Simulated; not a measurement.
# Effective masses and thermopower of MgSe (F-43m)

Consider the following.

```xyz
2
Lattice="0.0000 2.9686 2.9686 2.9686 0.0000 2.9686 2.9686 2.9686 0.0000" Properties=species:S:1:pos:R:3 pbc="T T T"
Mg     0.0000     0.0000     0.0000
Se     1.4843     1.4843     1.4843
```

Calculation: PBEsol with spin-orbit coupling, rigid bands (plane waves, PAW). Condition of this run: spin-orbit coupling switched on. Cell: cell and atoms relaxed with PBEsol.

```json
{
  "band_gap": "2.39 eV",
  "electron conductivity mass (300 K, dilute)": "0.193 mₑ",
  "hole conductivity mass (300 K, dilute)": "1.44 mₑ",
  "effective density of states N_c (300 K)": "2.1e18 cm⁻³",
  "effective density of states N_v (300 K)": "8.8e19 cm⁻³",
  "density_of_states_mass_electrons": "0.193 mₑ",
  "density_of_states_mass_holes": "2.3 mₑ",
  "Seebeck coefficient, n-type 1e19 cm⁻³, 300 K": "-111 μV/K",
  "Seebeck coefficient, p-type 1e19 cm⁻³, 300 K": "406 μV/K"
}
```

Rigid bands; masses and Seebeck coefficients take one relaxation time τ for all states and one kind of carrier; polarons and phonon drag are left out.

MgSe (F-43m) is not the form stable at room temperature and pressure; it is a metastable, high-pressure, high- or low-temperature or hypothetical form.
